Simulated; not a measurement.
A structure of (PbTe)6/(NaI)6 rock salt (001) superlattice on PbTe off equilibrium:

```yaml
crystal:
  lattice:
    - [4.64529, 0.00000, 0.00000]
    - [0.00000, 4.64529, 0.00000]
    - [0.00000, 0.00000, 39.25899]
  atoms:
    - { symbol: Pb, position: [0.00000, 0.00000, 0.00000] }
    - { symbol: Te, position: [0.50000, 0.50000, 0.00000] }
    - { symbol: Pb, position: [0.50000, 0.50000, 0.08366] }
    - { symbol: Te, position: [0.00000, 0.00000, 0.08366] }
    - { symbol: Pb, position: [0.00000, 0.00000, 0.16732] }
    - { symbol: Te, position: [0.50000, 0.50000, 0.16732] }
    - { symbol: Pb, position: [0.50000, 0.50000, 0.25098] }
    - { symbol: Te, position: [0.00000, 0.00000, 0.25098] }
    - { symbol: Pb, position: [0.00000, 0.00000, 0.33463] }
    - { symbol: Te, position: [0.50000, 0.50000, 0.33463] }
    - { symbol: Pb, position: [0.50000, 0.50000, 0.41829] }
    - { symbol: Te, position: [0.00000, 0.00000, 0.41829] }
    - { symbol: Na, position: [0.00000, 0.00000, 0.50163] }
    - { symbol: I, position: [0.50000, 0.50000, 0.50163] }
    - { symbol: Na, position: [0.50000, 0.50000, 0.58463] }
    - { symbol: I, position: [0.00000, 0.00000, 0.58463] }
    - { symbol: Na, position: [0.00000, 0.00000, 0.66764] }
    - { symbol: I, position: [0.50000, 0.50000, 0.66764] }
    - { symbol: Na, position: [0.50000, 0.50000, 0.75065] }
    - { symbol: I, position: [0.00000, 0.00000, 0.75065] }
    - { symbol: Na, position: [0.00000, 0.00000, 0.83366] }
    - { symbol: I, position: [0.50000, 0.50000, 0.83366] }
    - { symbol: Na, position: [0.50000, 0.50000, 0.91667] }
    - { symbol: I, position: [0.00000, 0.00000, 0.91667] }
```

Method: PBE (plane waves to 420 eV, PAW). Spin–orbit coupling is left out. Its k-point mesh 7×7×1, Fermi–Dirac width 0.01 eV.

Task: What forces act on the atoms (eV/Å, in the order given), and what is the pressure?

Result: 
```tsv
atom	Fx	Fy	Fz
Pb1	0.000	0.000	0.475
Te2	0.000	0.000	-0.061
Pb3	0.000	0.000	-0.090
Te4	0.000	0.000	-0.112
Pb5	0.000	0.000	0.036
Te6	0.000	0.000	0.025
Pb7	0.000	0.000	-0.036
Te8	0.000	0.000	-0.025
Pb9	0.000	0.000	0.090
Te10	0.000	0.000	0.112
Pb11	0.000	0.000	-0.475
Te12	0.000	0.000	0.061
Na13	0.000	0.000	-0.082
I14	0.000	0.000	0.329
Na15	0.000	0.000	0.014
I16	0.000	0.000	0.001
Na17	0.000	0.000	0.000
I18	0.000	0.000	0.000
Na19	0.000	0.000	0.000
I20	0.000	0.000	0.000
Na21	0.000	0.000	-0.014
I22	0.000	0.000	-0.001
Na23	0.000	0.000	0.082
I24	0.000	0.000	-0.329
```

Pressure: -0.02 GPa.
